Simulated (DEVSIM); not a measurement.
Device: Mo/Ta2O5/p-Ge capacitor, at 400 K.

```tsv
layer (left to right)	material	thickness (nm)	Na (cm⁻³)
1	Ta2O5	14.0	-
2	Ge	1700	6e15
```

Metal gate on the left, work function 4.6 eV. Fixed charge at the semiconductor interface -4e11 cm⁻² (in units of +e); no interface traps.

Constants are typed, rounded textbook-type inputs, not results; the design itself was drawn at random and stands for no fabricated device. Values at 300 K; Nc and Nv go as T^1.5, mobilities as T to minus their exponent, the gap by Varshni's rule with the affinity fixed.

```
parameter         Ta2O5        Ge
----------------  -----  --------
gap (eV)            4.4     0.664
affinity (eV)       3.3         4
permittivity         24        16
Nc (cm⁻³)             -   1.04e19
Nv (cm⁻³)             -      6e18
Varshni α (eV/K)      -  0.000477
Varshni β (K)         -       235
```

DEVSIM, 1D Poisson equation in equilibrium, Boltzmann statistics, complete ionisation; no quantum confinement or tunnelling. Metal contacts follow the ideal Schottky-Mott rule: no Fermi-level pinning, no interface dipoles.

### Question
Tabulate band edges, carrier densities and field at 0.45 V on the gate.

### Answer
Energies count from the Fermi level of the right contact; mesh points crowd at the junctions.

```tsv
x (μm)	Ec (eV)	Ev (eV)	n (cm⁻³)	p (cm⁻³)	field (V/cm)
0.000	0.850	-3.550	< 1e2	< 1e2	44000
0.001276	0.856	-3.544	< 1e2	< 1e2	44000
0.003574	0.866	-3.534	< 1e2	< 1e2	44000
0.007895	0.885	-3.515	< 1e2	< 1e2	44000
0.01218	0.904	-3.496	< 1e2	< 1e2	44000
0.01367	0.910	-3.490	< 1e2	< 1e2	44000
0.01477	0.213	-0.411	3.3e16	6.2e13	21000
0.01817	0.220	-0.404	2.7e16	7.5e13	19000
0.02406	0.231	-0.393	2.0e16	1.0e14	17000
0.03729	0.251	-0.373	1.1e16	1.9e14	14000
0.06434	0.284	-0.340	4.2e15	4.8e14	10000
0.1550	0.344	-0.280	7.5e14	2.7e15	3800
0.3226	0.370	-0.254	3.5e14	5.8e15	400
0.6652	0.373	-0.251	3.2e14	6.3e15	≈ 0
1.311	0.373	-0.251	3.2e14	6.3e15	≈ 0
1.530	0.373	-0.251	3.2e14	6.3e15	≈ 0
1.627	0.373	-0.251	3.2e14	6.3e15	≈ 0
1.675	0.373	-0.251	3.2e14	6.3e15	≈ 0
1.700	0.373	-0.251	3.2e14	6.3e15	≈ 0
1.708	0.373	-0.251	3.2e14	6.3e15	≈ 0
1.712	0.373	-0.251	3.2e14	6.3e15	≈ 0
1.714	0.373	-0.251	3.2e14	6.3e15	≈ 0
```
